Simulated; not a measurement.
PBE against r2SCAN: CuI, strain tensor (xx, yy, zz, yz, xz, xy) = (−0.42, −1.94, −0.75, +0.57, −1.03, +1.57) %

Base system: CuI in the zinc blende structure (space group F-43m, No. 216; a = 6.079 Å). Axes: x, y, z lie along the cube axes.

(Cell as relaxed with PBE.)

Levels (PAW): PBE (420 eV, no spin-orbit coupling); r2SCAN (500 eV, no SOC).

Each level relaxes its own structure.

```tsv
base	PBE	r2SCAN
volume per atom	28.09 Å³	27.31 Å³
lattice parameter a	6.079 Å	6.023 Å
band gap	1.10 eV	1.67 eV
```

Modification: strain tensor (xx, yy, zz, yz, xz, xy) = (−0.42, −1.94, −0.75, +0.57, −1.03, +1.57) %, atoms relaxed at fixed cell.

```csv
quantity,PBE,r2SCAN
energy relative to the base (free energy F),+6.6 meV/atom,___
shift of the gap caused by the change,+0.05 eV,___
"valley order (the lowest conduction-band minima on the path, energy above the VBM, named in the base's zone)",Γ 1.15 eV; L along [1-11] 1.93 eV; L along [1-1-1] 2.14 eV; L along [111] 2.21 eV,___
```

Question: Given the PBE results, estimate those of r2SCAN.

Answer: 
- energy relative to the base (free energy F), r2SCAN: +7.0 meV/atom
- shift of the gap caused by the change, r2SCAN: +0.06 eV
- valley order (the lowest conduction-band minima on the path, energy above the VBM, named in the base's zone), r2SCAN: Γ 1.73 eV; L along [1-11] 2.34 eV; L along [1-1-1] 2.57 eV; L along [111] 2.65 eV

PBE's energy relative to the base lies 0.4 meV/atom below r2SCAN's; both order the valleys alike. Neither level is exact; r2SCAN is the comparison here, not a measurement.

With I present, leaving out spin-orbit coupling can change the band edges. Whether these cells are dynamically stable was not tested. All final runs are without spin polarisation.
